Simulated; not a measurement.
Data:

End structure of a constructed model of the (0001) surface of wurtzite GaN, Ga-terminated, 2x2 Si adatom at T4 (bottom of the slab: 3 H on 4 bottom sites):

```yaml
crystal:
  lattice:
    - [6.43695, 0.00000, 0.00000]
    - [-3.21848, 5.57456, 0.00000]
    - [0.00000, 0.00000, 30.00000]
  atoms:
    - { symbol: N, position: [0.33363, 0.16637, 0.30811] }
    - { symbol: N, position: [0.83272, 0.16636, 0.30810] }
    - { symbol: N, position: [0.33364, 0.66728, 0.30810] }
    - { symbol: N, position: [0.83332, 0.66668, 0.30566] }
    - { symbol: Ga, position: [0.16665, 0.33335, 0.32894] }
    - { symbol: Ga, position: [0.67410, 0.34818, 0.32769] }
    - { symbol: Ga, position: [0.15182, 0.82590, 0.32769] }
    - { symbol: Ga, position: [0.67408, 0.82592, 0.32771] }
    - { symbol: N, position: [0.16667, 0.33333, 0.39375] }
    - { symbol: N, position: [0.66667, 0.33333, 0.39375] }
    - { symbol: N, position: [0.16667, 0.83333, 0.39375] }
    - { symbol: N, position: [0.66667, 0.83333, 0.39375] }
    - { symbol: Ga, position: [0.33333, 0.16667, 0.41529] }
    - { symbol: Ga, position: [0.83333, 0.16667, 0.41529] }
    - { symbol: Ga, position: [0.33333, 0.66667, 0.41529] }
    - { symbol: Ga, position: [0.83333, 0.66667, 0.41529] }
    - { symbol: N, position: [0.33311, 0.16689, 0.48101] }
    - { symbol: N, position: [0.83348, 0.16632, 0.48093] }
    - { symbol: N, position: [0.33368, 0.66652, 0.48093] }
    - { symbol: N, position: [0.83305, 0.66695, 0.48099] }
    - { symbol: Ga, position: [0.16623, 0.33377, 0.50275] }
    - { symbol: Ga, position: [0.66755, 0.33382, 0.50256] }
    - { symbol: Ga, position: [0.16618, 0.83245, 0.50256] }
    - { symbol: Ga, position: [0.66670, 0.83330, 0.50312] }
    - { symbol: N, position: [0.16591, 0.33409, 0.56835] }
    - { symbol: N, position: [0.66817, 0.33401, 0.56824] }
    - { symbol: N, position: [0.16599, 0.83183, 0.56824] }
    - { symbol: N, position: [0.66664, 0.83336, 0.56916] }
    - { symbol: Ga, position: [0.33339, 0.16661, 0.58823] }
    - { symbol: Ga, position: [0.83353, 0.16719, 0.59090] }
    - { symbol: Ga, position: [0.33281, 0.66647, 0.59090] }
    - { symbol: Ga, position: [0.83364, 0.66636, 0.59084] }
    - { symbol: N, position: [0.33334, 0.16666, 0.65277] }
    - { symbol: N, position: [0.83417, 0.16840, 0.65704] }
    - { symbol: N, position: [0.33160, 0.66583, 0.65704] }
    - { symbol: N, position: [0.83422, 0.66578, 0.65700] }
    - { symbol: Ga, position: [0.16542, 0.33458, 0.67875] }
    - { symbol: Ga, position: [0.66915, 0.33461, 0.67875] }
    - { symbol: Ga, position: [0.16539, 0.83085, 0.67875] }
    - { symbol: Ga, position: [0.66670, 0.83330, 0.68154] }
    - { symbol: H, position: [0.33201, 0.16799, 0.27391] }
    - { symbol: H, position: [0.83596, 0.16796, 0.27390] }
    - { symbol: H, position: [0.33204, 0.66404, 0.27390] }
    - { symbol: Si, position: [0.33331, 0.16669, 0.72919] }
```

Set-up: 44 atoms, 13.8 Å thick at the start with caps and adatoms (thin: gaps and levels are the slab's own); mesh 4x4x1; 0.025 eV smearing; dipole correction on; 8 atoms held, the rest relaxed; start symmetry kept, larger cells not searched; spin-polarised, ending with about 0.9 μB a cell, a value that depends on the mesh; orders that need a larger cell were not tried, no spin-orbit, no U. The slab shows no gap on its mesh. In PBE it lies 0.07 eV a 1x1 cell over the lowest computed structure of the same composition (2x2 Si adatom at H3).

Problem. Predict the work function of the top face from PBE.

Solution. 3.95 eV
